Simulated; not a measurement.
Start from MgSe in the rock salt structure (space group Fm-3m, No. 225).

```
MgSe
1.0
    0.00000     2.73611     2.73611
    2.73611     0.00000     2.73611
    2.73611     2.73611     0.00000
Se Mg
1 1
Direct
  0.00000   0.00000   0.00000
  0.50000   0.50000   0.50000
```

Cartesian axes are those of the cell as printed.

Calculations: plane-wave PAW DFT at the r2SCAN level (unnamed code 500 eV), scalar-relativistic without spin-orbit coupling.

Now apply this change: uniaxial strain ε_zz = −4.03 %, all other strain components held at zero; the atoms relax in the strained cell.

Question: Predict the stress tensor and what it implies for the stiffness.

Answer: Stress of the strained cell less that of the base (GPa, compression positive):
```
   1.63    0.00    0.00
   0.00    1.63    0.00
   0.00    0.00    6.40
```

Then −Δσ_ii/ε with ε = -0.0403 gives secant stiffness values (nonlinear terms included at this strain): C33 ≈ 159 GPa, C13 ≈ 41 GPa and C23 ≈ 41 GPa.

As a check, the harmonic strain energy −½ V₀ Δσ:ε is 16 meV/atom; the computed energy rise is 15 meV/atom.

Whether these cells are dynamically stable was not tested.
